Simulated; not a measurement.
ZnO 21R (hccchcc) (a stacking that need not occur in nature), space group R3m.

```
CELL_PARAMETERS angstrom
      3.26885     0.00000     0.00000
     -1.63442     2.83091     0.00000
      0.00000     0.00000    55.89569
ATOMIC_POSITIONS crystal
  Zn 0.00000 0.00000 0.99997
  O  0.00000 0.00000 0.03572
  Zn 0.66667 0.33333 0.04753
  O  0.66667 0.33333 0.08336
  Zn 0.33333 0.66667 0.09518
  O  0.33333 0.66667 0.13101
  Zn 0.00000 0.00000 0.14283
  O  0.00000 0.00000 0.17866
  Zn 0.66667 0.33333 0.19046
  O  0.66667 0.33333 0.22622
  Zn 0.00000 0.00000 0.23802
  O  0.00000 0.00000 0.27386
  Zn 0.33333 0.66667 0.28567
  O  0.33333 0.66667 0.32150
  Zn 0.66667 0.33333 0.33330
  O  0.66667 0.33333 0.36906
  Zn 0.33333 0.66667 0.38086
  O  0.33333 0.66667 0.41670
  Zn 0.00000 0.00000 0.42851
  O  0.00000 0.00000 0.46435
  Zn 0.66667 0.33333 0.47616
  O  0.66667 0.33333 0.51200
  Zn 0.33333 0.66667 0.52380
  O  0.33333 0.66667 0.55955
  Zn 0.66667 0.33333 0.57136
  O  0.66667 0.33333 0.60719
  Zn 0.00000 0.00000 0.61900
  O  0.00000 0.00000 0.65484
  Zn 0.33333 0.66667 0.66664
  O  0.33333 0.66667 0.70239
  Zn 0.00000 0.00000 0.71420
  O  0.00000 0.00000 0.75003
  Zn 0.66667 0.33333 0.76184
  O  0.66667 0.33333 0.79768
  Zn 0.33333 0.66667 0.80949
  O  0.33333 0.66667 0.84533
  Zn 0.00000 0.00000 0.85713
  O  0.00000 0.00000 0.89288
  Zn 0.33333 0.66667 0.90469
  O  0.33333 0.66667 0.94052
  Zn 0.66667 0.33333 0.95233
  O  0.66667 0.33333 0.98817
```

These are PBE (plane waves to 420 eV, PAW) values and carry that method's errors. No spin–orbit coupling; PBE gaps are too small against experiment. Its k-point mesh 9×9×1, Fermi–Dirac width 0.01 eV.

Question: List the levels next to the gap at Γ of this cell's own (folded) zone, from the top of the valence band (the table ends after a fixed count of bands, which can cut a degenerate set).

Answer: 
```csv
band,E − E_v (eV)
v4,-0.016
v3,-0.016
v2,0.000
v1,0.000
c1,0.666
c2,0.947
c3,0.947
c4,1.439
```
